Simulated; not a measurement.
Starting geometry of a relaxation of a model of amorphous Si₂₄Ge₂₄, as a machine-learned potential (CHGNet) left it. It is a model cell: composition and starting density were chosen by hand, and all elements were melted together.

```xyz
48
Lattice="10.2474 0.0000 0.0000 0.0000 10.2474 0.0000 0.0000 0.0000 10.2474" Properties=species:S:1:pos:R:3 pbc="T T T"
Si     4.7667     7.5105     1.8582
Si     1.0243     8.5988     5.6426
Si     4.8608     9.8367     1.9856
Si     7.3559     0.8747     8.9676
Si     1.7266     4.5873     1.1750
Si     9.4622     8.4841     7.1913
Si     4.8844     3.5345     8.6471
Si     2.0396     4.5822     5.3668
Si     7.9989     4.2213     0.6391
Si     4.7140     8.8057     8.7151
Si     3.8947     3.6517     0.5983
Si    10.2012     2.3480     3.6764
Si     1.4210     8.7033     0.2285
Si     0.8944     2.1019     8.9209
Si     4.2966     1.8032     7.0412
Si     2.5169     1.7975     0.3802
Si     0.3078     9.7111     2.0294
Si    10.0957     3.2261     0.4638
Si     3.4473     9.9414     0.0915
Si     5.8962     0.0242     7.3339
Si     2.6505     6.8549     5.4406
Si     0.7859     4.5191     3.3877
Si     8.7482     3.7085     6.7504
Si     7.9212     4.8967     4.8634
Ge     7.3008     3.2799     8.7470
Ge     1.8509     1.1837     2.7291
Ge     2.4694     6.8653     1.3269
Ge     9.4850     1.5562     5.8561
Ge     8.4440     6.5943     0.7712
Ge     0.8157     4.1100     7.4283
Ge     6.4076     6.5668     5.6869
Ge     9.0718     1.3570     1.7608
Ge     5.4249     5.7334     7.8338
Ge     3.3598     7.1011     7.7009
Ge     1.5341     6.0384     9.0815
Ge     7.3855     8.9315     5.8462
Ge     3.9205     3.0251     4.9478
Ge     4.6269     6.4368     3.9835
Ge     3.8599     0.5039     4.0390
Ge     6.0274     7.1269    10.0325
Ge     6.9738     0.2144     1.0242
Ge     2.0684     0.5541     6.3277
Ge     9.2941     6.1734     3.3240
Ge     9.6289     0.2424     8.5239
Ge     4.8479     4.0659     2.8386
Ge     9.3126     6.5092     8.5621
Ge     7.2250     3.4850     2.9187
Ge     9.5861     8.5721     3.8991
```

These are PBE, scalar-relativistic without spin-orbit coupling (plane waves to 420 eV, PAW) values and carry that method's errors. Sampling: one k-point at (1/4, 1/4, 1/4); Fermi-Dirac width 0.05 eV; no spin polarisation. The cell is held.

Neighbours within Si-Si 2.70 Å, Si-Ge 2.76 Å, Ge-Ge 2.85 Å count as bonded.

What does the relaxation do?

The energy falls by 60 meV/atom in 25 steps, and the largest force component goes from 0.87 to 0.028 eV/Å. The calculation finished and met its thresholds. Stress components of up to 1.7 GPa stay. Mean coordination at one set of cut-offs (metal atoms count anions alone where O, N, F or Cl are present): Si 3.96 to 4.04, Ge 3.54 to 3.79. A later run seeded with moments lost them.

Which 12 atoms move most, and how (Å, apart from the cell's own change and a common shift)?


```csv
atom,dx,dy,dz
Ge29,0.01,1.19,0.59
Si9,0.17,0.72,-0.79
Ge27,-0.32,0.33,0.86
Ge32,-0.60,0.75,0.03
Ge47,0.09,0.75,-0.45
Si23,-0.15,-0.77,-0.25
Ge28,0.48,-0.44,-0.41
Si17,0.09,-0.68,0.13
Ge35,-0.02,0.58,0.38
Ge46,0.32,-0.56,-0.18
Ge26,-0.40,-0.14,-0.49
Ge39,-0.54,0.18,-0.29
```
